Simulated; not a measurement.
**BaMn2As2, pressure series**

Base system: BaMn2As2 (space group I4/mmm, No. 139; a = 3.8289 Å, c = 13.2338 Å; ferromagnetic, in a low-moment state with about 1.8 μB per Mn; relaxed from a computed database's cell with a = 4.26 Å).

Cell and atoms are relaxed at each pressure.

The values are results of an electronic-structure code, PBEsol, PAW, cutoff 420 eV, without spin-orbit coupling, not measurements.

Notes on the quantities. enthalpy: H = E + PV relative to the base's energy.

| variant | enthalpy | shortest interatomic distance |
|---|---|---|
| base | – | 237.2 pm |
| pressure 0.3 GPa | +0.04 eV/atom | 237.0 pm |
| pressure 0.7 GPa | +0.08 eV/atom | 236.8 pm |
| pressure 1.5 GPa | +0.18 eV/atom | 236.4 pm |

The real material is instead a G-type antiferromagnet with much larger Mn moments, a wider cell and longer Mn–As bonds. That order was not run here, so the distances and the response to pressure belong to the low-moment ferromagnetic state only. Load acts through the strain it causes; cell and atoms are relaxed under it. Whether these cells are dynamically stable was not tested.
